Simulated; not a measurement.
Output of an unnamed-code run (abridged):

```
WARN the atoms were moved onto the symmetric positions of the space group found under crystal.symmetry.tolerance 1.0e-5 (fractional …
WARN dft: RAYON_NUM_THREADS=1 ignored (pool sized by the plan → 1); use --threads N
Pseudopotentials: kind: paw
Pseudopotential: Si, paw, valence charge 4
Pseudopotential: C, paw, valence charge 4
Crystal: 12 atoms, lattice volume = 276.965 Å³
Basis set: ecut = 420 eV, 5399 PW (Γ), exchange–correlation on 48×80×216 points (8 copies of the dense FFT grid, shifted against one another)
Bands: 36, of which v1, the nominal top of the filled ones, is band 24 counted from 1 (23 counted from 0)
Symmetry: 2 space group operations
Space group: Cm (ITA 8), of the structure as read, at distance tolerance 6.5e-5 Å
k-points: 36 of 121 (time reversal used)
Initial density: superposition of atomic densities (neutral atoms: chi_scale 0, normalization atom)
Initial wavefunctions: pseudopotential atomic-orbital guess
Eigensolver: davidson
Functional: x = pbe(κ = 0.804, μ = 0.2195149727645171), c = pbe(β = 0.06672455060314922)
SCF iter   1: F=—  HF=-5325.374189 eV  |F-HF|=—  |Δ(HF+E_count)|=         —  Δρ=1.05e-1  dr2=9.60e1  ethr=3.10e-3  ⟨swp⟩=8.5  Hψ=8850  notcnv=0  defer=66
all-band conjugate gradients solve this SCF's bands
preconditioner: auto → LDOS
SCF iter   2: F=—  HF=-5357.556448 eV  |F-HF|=—  |Δ(HF+E_count)|=    3.22e1  Δρ=1.57e-1  dr2=5.95e2  ethr=3.10e-3  ⟨swp⟩=9.9  Hψ=6680  notcnv=0  defer=202  recentre
SCF iter   3: F=—  HF=-5313.950121 eV  |F-HF|=—  |Δ(HF+E_count)|=    4.36e1  Δρ=3.24e-2  dr2=4.57e0  ethr=3.10e-3  ⟨swp⟩=7.1  Hψ=5114  notcnv=0  defer=178
SCF iter   4: F=—  HF=-5313.062535 eV  |F-HF|=—  |Δ(HF+E_count)|=   8.88e-1  Δρ=1.74e-2  dr2=3.28e0  ethr=3.10e-3  ⟨swp⟩=4.3  Hψ=2863  notcnv=0  defer=185
SCF iter   5: F=—  HF=-5313.178729 eV  |F-HF|=—  |Δ(HF+E_count)|=   1.16e-1  Δρ=2.46e-2  dr2=7.40e0  ethr=3.10e-3  ⟨swp⟩=3.0  Hψ=1682  notcnv=0  defer=181  recentre
SCF iter   6: F=—  HF=-5312.903444 eV  |F-HF|=—  |Δ(HF+E_count)|=   2.75e-1  Δρ=8.31e-3  dr2=1.08e0  ethr=3.10e-3  ⟨swp⟩=2.5  Hψ=1735  notcnv=0  defer=182
SCF iter   7: F=—  HF=-5312.873919 eV  |F-HF|=—  |Δ(HF+E_count)|=   2.95e-2  Δρ=2.56e-3  dr2=3.63e-2  ethr=2.25e-3  ⟨swp⟩=1.1  Hψ=1185  notcnv=0  defer=180
SCF iter   8: F=—  HF=-5312.871831 eV  |F-HF|=—  |Δ(HF+E_count)|=   2.09e-3  Δρ=1.15e-3  dr2=2.43e-2  ethr=7.57e-5  ⟨swp⟩=2.0  Hψ=1925  notcnv=0  defer=180
SCF iter   9: F=—  HF=-5312.871285 eV  |F-HF|=—  |Δ(HF+E_count)|=   5.46e-4  Δρ=1.04e-3  dr2=5.26e-3  ethr=5.05e-5  ⟨swp⟩=1.0  Hψ=1116  notcnv=0  defer=180
SCF iter  10: F=—  HF=-5312.871053 eV  |F-HF|=—  |Δ(HF+E_count)|=   2.32e-4  Δρ=6.78e-4  dr2=2.55e-3  ethr=1.10e-5  ⟨swp⟩=1.0  Hψ=1116  notcnv=0  defer=180
SCF iter  11: F=—  HF=-5312.870934 eV  |F-HF|=—  |Δ(HF+E_count)|=   1.18e-4  Δρ=1.75e-4  dr2=4.46e-4  ethr=5.32e-6  ⟨swp⟩=1.8  Hψ=1177  notcnv=0  defer=180
SCF iter  12: F=—  HF=-5312.870951 eV  |F-HF|=—  |Δ(HF+E_count)|=   1.69e-5  Δρ=1.01e-4  dr2=7.13e-5  ethr=9.30e-7  ⟨swp⟩=2.7  Hψ=1771  notcnv=0  defer=180
SCF iter  13: F=—  HF=-5312.871083 eV  |F-HF|=—  |Δ(HF+E_count)|=   1.32e-4  Δρ=4.12e-5  dr2=9.24e-6  ethr=1.48e-7  ⟨swp⟩=1.4  Hψ=1458  notcnv=0  defer=180
SCF iter  14: F=—  HF=-5312.871083 eV  |F-HF|=—  |Δ(HF+E_count)|=   4.13e-8  Δρ=1.47e-5  dr2=1.57e-6  ethr=1.93e-8  ⟨swp⟩=2.4  Hψ=1817  notcnv=0  defer=180
SCF iter  15: F=—  HF=-5312.871083 eV  |F-HF|=—  |Δ(HF+E_count)|=   7.05e-8  Δρ=4.70e-6  dr2=1.31e-7  ethr=3.27e-9  ⟨swp⟩=1.8  Hψ=1549  notcnv=0  defer=180
SCF iter  16: F=-5312.871083 eV  HF=-5312.871083 eV  |F-HF|=5.67e-9  |Δ(HF+E_count)|=   1.13e-8  Δρ=2.05e-6  dr2=2.00e-8  ethr=2.08e-10  ⟨swp⟩=22.0  Hψ=10098  notcnv=0
SCF 1 converged in 16 iterations: F = -5312.871083 eV  dr2 = 2.00e-8
SCF converged after 16 iterations
Free energy (F): -5312.871083 eV
Harris-Foulkes:  -5312.871083 eV  (|F-HF|=5.67e-9)
Internal energy: -5312.798804 eV  (E = F + TS)
E sigma→0 (E₀):  -5312.834944 eV
Entropy (-TS):   -0.072279 eV (-6.023 meV/atom)
Fermi energy:    1.356699 eV
--- Per-component energies (eV) ---
  E_band       = -229.575296
  E_kinetic    = 776.762969
  E_local      = -10572.481945  (includes V_loc(G=0)·N_el)
  E_nonlocal   = 275.741727
  E_hartree    = 4991.468931
  E_xc         = -624.112968
  E_vxc        = -638.540222  (∫ρ·V_xc dr)
  E_paw        = -3667.770164  (= ΣΔE_a)
  E_vpaw       = -54.004991  (= ΣTr[D̂ρ^β])
  E_aug_tail   = 0.000318  (compensation charges beyond the density's cutoff)
  E_ewald      = 3507.592327
  E_smearing   = -0.072279  (= −TS)
  E_closure    = 0.000000  (closes the sum)
  Σ components = -5312.871083   (vs F -5312.871083, Δ=0.00e0)
--- Forces (eV/Å), atoms counted from 1 ---
  atom   1  Si     0.00000000    -0.01781893     0.87795847
  atom   2  Si     0.00000000    -0.24017071    -0.87592552
  atom   3  Si     0.00000000     0.38817944     0.99002000
  atom   4  Si     0.00000000    -0.10427984     0.52467907
  atom   5  Si     0.00000000    -0.43774784     3.10834706
  atom   6  Si     0.00000000     0.56611477     1.85501780
  atom   7  C      0.00000000    -0.16891518    -0.20068701
  atom   8  C      0.00000000     0.31710251    -0.95229391
  atom   9  C      0.00000000    -0.35263558    -0.71206160
  atom  10  C      0.00000000    -0.15103720    -1.14803147
  atom  11  C      0.00000000    -0.12282318    -1.21369748
  atom  12  C      0.00000000     0.32404123    -2.25321932
  max |Σ_I F_I| component: 1.06e-4 eV/Å
--- Stress (GPa, compression-positive) ---
        0.108566       0.000000       0.000000
        0.000000       2.784645       0.357796
        0.000000       0.357798       0.900371
  P = ⅓ Tr σ = 1.2645 GPa (12.645 kbar)
  The stress holds the Pulay correction. Without it, at fixed plane waves, as pw.x and ABINIT print it: P = 1.2020 GPa
--- Band table (eV; the first three rows and the last of 36) ---
  k-point 0: bands = ["-14.5773", "-12.9902", "-11.6157", "-11.1758", "-10.5900", "-8.7696", "-7.8540", "-6.7158", "-6.4863", "-5.5691", "-3.1866", "-3.1631", "-2.3964", "-1.8424", "-1.6625", "-1.2786", "-0.8913", "-0.4477", "-0.3988", "-0.0830", [...]
  k-point 1: bands = ["-14.5463", "-12.9639", "-11.8359", "-11.1276", "-10.5400", "-8.7937", "-7.7136", "-6.8217", "-6.4228", "-5.3449", "-3.4266", "-3.1416", "-2.1876", "-1.9650", "-1.5239", "-1.4691", "-0.9134", "-0.5592", "-0.3688", "-0.1357", [...]
  k-point 2: bands = ["-14.4536", "-12.8894", "-12.2347", "-11.1823", "-10.4407", "-8.7956", "-7.4940", "-6.8202", "-6.2662", "-4.8587", "-3.7952", "-3.1578", "-2.1208", "-2.0656", "-1.7143", "-1.3349", "-0.9466", "-0.9026", "-0.3027", "-0.2616", [...]
  k-point 35: bands = ["-11.6843", "-11.3885", "-11.0763", "-10.2889", "-9.3901", "-8.5645", "-7.3053", "-6.7739", "-6.4399", "-5.8414", "-5.2137", "-4.6086", "-4.2430", "-3.5578", "-3.2105", "-2.6813", "-2.3914", "-2.1182", "-2.0875", "-1.5289", [...]
```

The structure:

```xyz
12
Lattice="3.0554 0.0000 0.0000 1.5277 5.6707 0.0000 0.0000 0.0000 15.9855" Properties=species:S:1:pos:R:3 pbc="T T T"
Si     2.1961     1.9853     5.3924
Si     2.1961     5.0265     5.0000
Si     0.6684     0.7507     7.7466
Si     3.7237     3.7918     7.3542
Si     3.7237     5.1866    10.1008
Si     2.1961     2.5571     9.7084
C      2.1961     3.6524     6.2771
C      0.6684     1.0228     5.8847
C      0.6684     2.4177     8.6313
C      3.7237     5.4588     8.2389
C      2.1961     1.1830    10.9855
C      2.1961     4.2241    10.5931
```

### Question
Reconstruct the input of this run.

### Answer
Other spellings and defaults could give the same log, and not every line can be read from it. The input that was run (DFT, PBE, plane waves, PAW files):

Unnamed-code input:
```yaml
crystal:
  lattice:
    - [3.055376, 0.000000, 0.000000]
    - [1.527688, 5.670675, 0.000000]
    - [0.000000, 0.000000, 15.985500]
  atoms:
    - { symbol: Si, position: [0.543697, 0.350106, 0.337331] }
    - { symbol: Si, position: [0.275553, 0.886395, 0.312783] }
    - { symbol: Si, position: [0.152563, 0.132375, 0.484602] }
    - { symbol: Si, position: [0.884418, 0.668663, 0.460054] }
    - { symbol: Si, position: [0.761428, 0.914643, 0.631873] }
    - { symbol: Si, position: [0.493284, 0.450932, 0.607325] }
    - { symbol: C, position: [0.396709, 0.644083, 0.392675] }
    - { symbol: C, position: [0.128564, 0.180371, 0.368127] }
    - { symbol: C, position: [0.005574, 0.426351, 0.539946] }
    - { symbol: C, position: [0.737430, 0.962640, 0.515398] }
    - { symbol: C, position: [0.614440, 0.208620, 0.687217] }
    - { symbol: C, position: [0.346296, 0.744908, 0.662669] }
basis:
  ecutwfc: 420.0
kpoints:
  mp_grid:
    grid: [11, 11, 1]
hamiltonian:
  xc: pbe
  pseudopotentials:
    paw: { folder: ./paw }
    kind: paw
scf:
  occupations:
    method: gaussian
    width: 0.136
output:
  forces: true
  eigenvalues: true
  stress: true
```

The starting cell comes from a database of computed structures (which also holds hypothetical and non-ambient phases and stackings), without a prior relaxation at this level. The slab is cut from that crystal, and its faces are unrelaxed. Its lattice was rescaled in the plane by a random factor within 2.5 % of one. Spin polarisation is off, though cut faces can carry moments; the slab shows no gap. The two faces of this cut differ, and no dipole correction was used. Forces in this geometry exceed 1 eV/Å.

The unnamed code is a program for electronic structure.
